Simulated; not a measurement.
Input and output of a self-consistent single point for MnO (R3m, 4 atoms in the cell) (unnamed code).

Computed with PBE+U (plane waves, PAW; the unnamed code).

```
CELL_PARAMETERS angstrom
      4.41780     2.20890     2.20890
      2.20890     4.41780     2.20890
      2.20890     2.20890     4.41780
ATOMIC_POSITIONS crystal
  Mn 0.00327 0.00327 0.00327
  Mn 0.50000 0.50000 0.50000
  O  0.25000 0.25000 0.25000
  O  0.75000 0.75000 0.75000
```
Moments meant for the start (each program seeds them in its own way; μB, in the order of the atoms Mn Mn O O): 5.0 -5.0 0.0 0.0.

Reference input (self-consistent single point, DFT, PBE+U, plane waves, default PAW files): basis.ecutwfc = 420 eV; kpoints.mp_grid.grid = 9 9 9; hamiltonian.xc = pbe; hamiltonian.pseudopotentials = {kind: paw} (the program's default PAW files); hamiltonian.hubbard.sites = [{species: Mn, l: d, u_eff: 3.9}] eV; magnetization.spin_polarized = true; scf.occupations.method = fermi_dirac; scf.occupations.width = 0.01 eV. This run's input differs from it in these lines:

Unnamed-code input:
```diff
@@ -13,3 +13,3 @@
 kpoints:
-  mp_grid: { grid: [9, 9, 9] }
+  mp_grid: { grid: [24, 24, 24] }
 hamiltonian:
```

Output, abridged:

```
SCF iter   1: F=—  HF=-8932.679352 eV  |F-HF|=—  |Δ(HF+E_count)|=         —  Δρ=8.88e-2 (↑8.88e-2 ↓8.87e-2)  dr2=1.06e1  dr2_m=1.08e-1  M=0.000 μB ∫|m|=9.107 μB  β_m=1.00  ethr=2.54e-2  ⟨swp⟩=2.0  Hψ=408081  notcnv=0
all-band conjugate gradients don't solve this SCF's bands from here on, since memory is short
preconditioner: auto → none
iter 2 solved again at ethr=2.10e-3 eV; its pass at ethr=2.52e-2 eV (dr2=8.83e-1 eV) is discarded
   [... lines left out ...]
SCF iter  10: F=—  HF=-8931.162360 eV  |F-HF|=—  |Δ(HF+E_count)|=   8.59e-6  Δρ=4.23e-5 (↑4.16e-5 ↓4.23e-5)  dr2=1.76e-6  dr2_m=3.24e-7  M=0.000 μB ∫|m|=9.429 μB  β_m=0.47  ethr=1.39e-8  ⟨swp⟩=4.0  Hψ=181972  notcnv=0  defer=13
SCF iter  11: F=-8931.162360 eV  HF=-8931.162360 eV  |F-HF|=2.19e-8  |Δ(HF+E_count)|=   2.11e-7  Δρ=1.02e-5 (↑9.92e-6 ↓1.02e-5)  dr2=5.91e-8  dr2_m=2.68e-8  M=0.000 μB ∫|m|=9.429 μB  ethr=4.18e-9  ⟨swp⟩=2.3  Hψ=140047  notcnv=0  defer=15
SCF 1 converged in 11 iterations: F = -8931.162360 eV  dr2 = 5.91e-8
Magnetization: 0.0000 μB (21.0000 up, 21.0000 down)
Absolute magnetization: 9.4301 μB (∫|ρ↑−ρ↓|, with the PAW one-centre terms)
Spin contamination: 4.9229 ħ² per cell (⟨S²⟩ above its minimum at these occupations)
Per-site moments (μB) at R_I (Å): [(4.190533119663121, 0.899421713737509), (-4.215563069768274, 0.9111712500000001), (-0.005046172627452266, 0.9111712500000001), (0.00506264920331735, 0.899421713737509)]
Free energy (F): -8931.162360 eV
Internal energy: -8931.162360 eV  (E = F + TS)
E sigma→0 (E₀):  -8931.162360 eV
Fermi energy:    13.104072 eV
--- Forces (eV/Å), atoms counted from 1 ---
  atom   1  Mn    -0.33004101    -0.33004101    -0.33004101
  atom   2  Mn     0.20608630     0.20608630     0.20608630
   [... lines left out ...]
--- Stress (GPa, compression-positive) ---
       10.077537      -1.224746      -1.224746
       -1.224746      10.077537      -1.224746
       -1.224746      -1.224746      10.077537
  P = ⅓ Tr σ = 10.0775 GPa (100.775 kbar)
  The stress holds the Pulay correction. Without it, at fixed plane waves, as pw.x and ABINIT print it: P = 9.4498 GPa
Occupation matrices written to occupation_matrices
```

The run converged in 11 iterations. 

The starting cell has typed, rounded lattice constants, without a prior relaxation at this level. Its lattice was rescaled by up to half a per cent. One atom was moved a little off its site on purpose. The magnetic order is the one reached from the typed start; others were not searched systematically. With U or open f shells several self-consistent states can exist. With a pressure of about 10 GPa the cell is away from its equilibrium volume at this level. The unnamed code's pressure includes its estimate of the finite-basis (Pulay) stress. Without the estimate this run gives 9.45 GPa.

These are the values that this program gave, and no reference: magnets with a U can end in a higher state.

Cost on one core of a shared machine: roughly 6 min.
